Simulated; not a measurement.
# Response to strain and stress in CoPS3

The reference is CoPS₃ (space group C2/m, No. 12; ferromagnetic with low-spin Co, about 1 μB each, in the base and in all three candidates; a cell from a computed database, its experimental status unchecked; layered, stacked along the Cartesian z axis).

```xyz
10
Lattice="2.8688 -4.9746 0.0000 2.8688 4.9746 0.0000 -1.9300 0.0000 6.1991" Properties=species:S:1:pos:R:3 pbc="T T T"
Co     1.9038     1.6587     3.0995
Co     1.9038    -1.6587     3.0995
P     -0.9560     0.0000     4.1795
P      4.7637     0.0000     2.0196
S      0.0485     1.7447     4.5565
S      3.7592    -1.7447     1.6425
S      3.7592     1.7447     1.6425
S      0.0485    -1.7447     4.5565
S      1.0401     0.0000     1.6344
S      2.7676     0.0000     4.5647
```

Cartesian axes are those of the cell as printed.

Strains are applied to the cell and any free atomic positions relax; under stress the whole cell relaxes.

Method: r2SCAN+rVV10, no spin-orbit coupling.

Candidates:
(a) uniaxial stress, 0.5 GPa tension along x
(b) uniaxial strain ε_zz = +3.51 %
(c) strain tensor (xx, yy, zz, yz, xz, xy) = (+1.12, −1.97, −0.74, +0.31, −0.29, −0.50) %

Notes on the quantities. energy relative to the base: free energy F.

### Question
Order them by energy relative to the base, lowest first.

### Answer
(a) uniaxial stress, 0.5 GPa tension along x (+0.1 meV/atom), (b) uniaxial strain ε_zz = +3.51 % (+2.2 meV/atom), (c) strain tensor (xx, yy, zz, yz, xz, xy) = (+1.12, −1.97, −0.74, +0.31, −0.29, −0.50) % (+4.1 meV/atom)

These energies belong to the low-spin ferromagnetic state, which was not shown to be the lowest at this level; real CoPS₃ is an antiferromagnet with high-spin Co²⁺. Without a gap, meshes like the base's 9×9×7 leave anisotropic stresses uncertain by several tenths of a GPa, and small strain energies with them. Stability under load was not tested beyond the relaxation.
